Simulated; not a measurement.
The reference is a 16-atom supercell of ZnSiP2 in the chalcopyrite structure (space group I-42d, No. 122) at its relaxed geometry.

```xyz
16
Lattice="-5.3775 5.3775 0.0000 2.6888 2.6888 5.2330 2.6888 2.6888 -5.2330" Properties=species:S:1:pos:R:3 pbc="T T T"
Zn     2.6888     5.3775    -2.6165
Zn    -2.6888     5.3775    -2.6165
Zn     0.0000     0.0000     0.0000
Zn     0.0000     5.3775     0.0000
Si     0.0000     8.0663    -2.6165
Si     2.6888     5.3775     2.6165
Si     2.6888     2.6888     0.0000
Si    -2.6888     2.6888     0.0000
P      1.3444     1.4348    -1.3083
P      1.3444     6.8123    -1.3083
P     -1.3444     9.3203    -1.3083
P     -1.3444     3.9428    -1.3083
P     -1.4348     6.7219     1.3083
P      1.2540     4.0331    -3.9248
P      1.4348     4.0331     1.3083
P     -1.2540     6.7219    -3.9248
```

All numbers come from r2SCAN, spin-orbit coupling left out.

One neutral defect a cell, atoms relaxed at fixed cell.

One change was made to it. Results:

```json
[
 {"quantity": "pressure", "base": "0.0 GPa", "after": "1.0 GPa"},
 {"quantity": "largest displacement of a host atom from its site in the perfect cell", "base": "–", "after": "0.12 Å"}
]
```

Question: Which of these changes matches the shifts?
A. P vacancy, symmetric start
B. Al on a P site
C. Sn on a Si site
D. H interstitial (started 2.16 Å from the nearest host atom)

Answer: D, H interstitial (started 2.16 Å from the nearest host atom). For comparison, the pressure in the other runs: P vacancy, symmetric start gives -0.9 GPa; Al on a P site gives 2.9 GPa; Sn on a Si site gives 4.4 GPa.

Other magnetic orders, which the real material may have, were not ruled out. In so small a cell the defect repeats every few ångströms: this is an ordered compound, not a dilute defect. The mesh was chosen for an insulator and is coarse for the gapless case. Defects with a symmetric start kept the site's symmetry and may sit on a saddle; the others started slightly shaken. Starting moments died away, wholly or in part, for H interstitial (started 2.16 Å from the nearest host atom), Al on a P site and Sn on a Si site; another magnetic solution may exist.
